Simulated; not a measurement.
Take a 12-atom supercell of Pd in the fcc (Cu type) structure (space group Fm-3m, No. 225; a = 3.943 Å) at its relaxed geometry as the base.

Level of theory: Kohn–Sham DFT with the PBE functional, run with PAW and 420 eV plane waves, no spin-orbit coupling, earlier PAW set.

One neutral defect a cell, atoms relaxed at fixed cell.

One change was made to it. Results:

```json
[
 {"quantity": "pressure", "base": "0.1 GPa", "after": "-1.8 GPa"},
 {"quantity": "largest displacement of a host atom from its site in the perfect cell", "base": "–", "after": "0.04 Å"}
]
```

### Question
Name the change that was made.
A. Ni on a Pd site
B. Se on a Pd site (arrangement A)
C. Se on a Pd site (arrangement B)
D. Fe on a Pd site

### Answer
D, Fe on a Pd site. For comparison, the pressure in the other runs: Ni on a Pd site gives -2.9 GPa; Se on a Pd site (arrangement A) gives 2.8 GPa; Se on a Pd site (arrangement B) gives 2.8 GPa.

The magnetic state is the one reached from the starting moments; the real material's order can differ, and small cells can't hold many antiferromagnetic ones. The cell is small, so the values are those of an ordered compound at a high defect concentration; dilute-limit values will differ. Spin-polarised in the final run: Fe on a Pd site and Ni on a Pd site; the other runs are not.
